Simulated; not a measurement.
Subject: the energy of one form of B4C over another. The value is E(A) − E(B), in meV per atom.

A: B4C (Cm), 15 atoms in the cell; this is a cell whose start was taken from, or built on, an entry of a structure database, and that this text hasn't matched to a measured one, k-point mesh 8×8×8 on the run's own vectors.
```xyz
15
Lattice="-4.3944 2.7864 0.0269 -4.3944 -2.7864 0.0269 -2.5730 0.0000 4.4826" Properties=species:S:1:pos:R:3 pbc="T T T"
C     -3.4222     0.0000     3.1148
B     -7.8976     0.0000     1.4349
B     -4.3660    -1.3594     0.9104
B     -7.0000     1.3567     3.6242
B     -4.3660     1.3594     0.9104
B     -7.0000    -1.3567     3.6242
B     -0.9031     0.0000     1.4548
B    -10.4740     0.0000     3.0382
B     -1.4889    -0.9070     0.0295
B     -9.8916     0.9054     4.4742
B     -1.4889     0.9070     0.0295
B     -9.8916    -0.9054     4.4742
C     -4.3020     0.0000     1.8279
C     -7.0387     0.0000     2.7765
B     -5.6830     0.0000     2.2995
```

B: B4C (Cm), 15 atoms in the cell; this is a cell whose start was taken from, or built on, an entry of a structure database, and that this text hasn't matched to a measured one, k-point mesh 8×8×8 on the run's own vectors.
```xyz
15
Lattice="-4.3880 2.8027 -0.0507 -4.3880 -2.8027 -0.0507 -2.4885 0.0000 4.4010" Properties=species:S:1:pos:R:3 pbc="T T T"
B     -3.3825     0.0000     2.9939
B     -7.8779     0.0000     1.3073
B     -4.3586    -1.3643     0.8234
B     -6.8998     1.3775     3.4715
B     -4.3586     1.3643     0.8234
B     -6.8998    -1.3775     3.4715
C     -0.8399     0.0000     1.4139
B    -10.3568     0.0000     2.7989
B     -1.4740    -0.9023     0.0352
B     -9.7774     0.9104     4.2795
B     -1.4740     0.9023     0.0352
B     -9.7774    -0.9104     4.2795
C     -4.3159     0.0000     1.6880
C     -7.0239     0.0000     2.6435
B     -5.6674     0.0000     2.1827
```

All numbers come from an electronic-structure code, plane waves with PAW, the program's default PAW set, cutoff 420 eV, 500 eV for r2SCAN. The structures are at rest with PBE; other levels are single points on them. HSE06 runs on coarser k-point meshes, mended by the PBE difference between the two meshes. Neutral cells; Fermi-Dirac smearing of at most 0.05 eV in the solids, energies taken to zero width. The lattices are those relaxed with PBE, so at other levels the solids can be strained, which adds to the spread. A dispersion term (D3(BJ), or D4 for r2SCAN) was computed beside these levels and is taken off wherever the name lacks it. No zero-point or thermal terms. Cells are local rest points, mostly with their start's symmetry. No phonons were computed, so the higher form may be unstable once its symmetry is let go.

**Question.** Estimate the value that HSE06 returns for this input.

**Answer.** 36 meV/atom for A less B, so B4C (Cm) (B) lies lower.

**Question.** How does the value move with the functional?

**Answer.** 
```json
[
 {"Level": "PBE", "value (meV/atom)": "35", "less HSE06": "-1"},
 {"Level": "r2SCAN", "value (meV/atom)": "38", "less HSE06": "2"}
]
```

The levels shown span 3 meV/atom, from PBE (35) to r2SCAN (38).
